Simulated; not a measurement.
Cl on the 1x1 (100) surface of Ti3AlC (cut with top plane C + 2 Ti), one in a 1x1 cell, energies for each (17.5 Å²). Energies are against ½ Cl2(g), without zero-point or thermal terms; each row is named by its start.

Host crystal: Ti3AlC, a metal or without a clear band gap (PBE).

Level of theory: PBE (plane waves to 420 eV, PAW).

**Question.** Which site binds most strongly?
A) hollow Ti-Ti-Ti-Ti over Al at depth 2.2 Å
B) top C
C) top Ti

**Answer.** A, hollow Ti-Ti-Ti-Ti over Al at depth 2.2 Å. Adsorption energies: hollow Ti-Ti-Ti-Ti over Al at depth 2.2 Å -2.98 eV; top Ti -2.22 eV; top C -0.32 eV.
